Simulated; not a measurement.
Adsorption energy and surface dipole of Br on the 1x1 (100) surface of rock-salt TiC (cut with top plane C + Ti), one in a 2x2 cell, started at the site 'hollow C-C-Ti-Ti', worked from the runs' numbers; total energies count from the potentials' own zero.

Host crystal: rock-salt TiC, a metal or without a clear band gap (PBE).

Level of theory: PBE (plane waves to 420 eV, PAW).

Set-up: 33 atoms, 6.6 Å thick at the start under the adsorbate (thin: gaps and levels are the slab's own); mesh 5x5x1; 0.1 eV smearing; dipole correction on; 16 atoms held, the rest relaxed; symmetry of the start imposed; no spin, no spin-orbit, no U, no dispersion correction. At the end it is bonded to 2 Ti. In PBE it is, or lies within 0.03 eV of, the lowest of the starts that converged.

```tsv
quantity	value
slab with the adsorbate	-46812.222 eV
clean slab, same cell and mesh	-44028.594 eV
reference, ½ Br2(g)	-2783.051 eV
area of the cell	37.55 Å²
change of the step from the bottom to the top vacuum level	1.246 eV
```

Task: What is the adsorption energy against this reference?

Result: E(slab + adsorbate) − E(slab) − E(reference) = -0.58 eV, so in this state the adsorbate is more stable than in the reference, at a coverage of 2.66 a nm².

Task: What dipole does adsorption add to the slab along the outward normal (Helmholtz relation, ε₀ = 0.005526 e/(V·Å))?

Result: p = −ε₀·A·ΔV = -0.259 e·Å = -1.24 D; its negative end points to the vacuum, which raises the vacuum level.
